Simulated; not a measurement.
The reference is CdO in the rock salt structure (space group Fm-3m, No. 225; a = 4.7683 Å).

Calculations: DFT with PBE, PAW potentials and a 420 eV plane-wave cutoff, no spin-orbit coupling, earlier PAW set.

Before the change:

- Lattice parameter a: 4.768 Å

One thing is altered: full substitution O → Se, then cell and atoms are relaxed.

Problem. What happens to the lattice parameter a?

Solution. The lattice parameter a increases by 0.969 Å (4.768 Å → 5.737 Å).

No phonon test of stability was made. For CdSe in this form, whether it has been made was not checked. All final runs are without spin polarisation. This is not the structure that CdSe has at room temperature and ambient pressure.
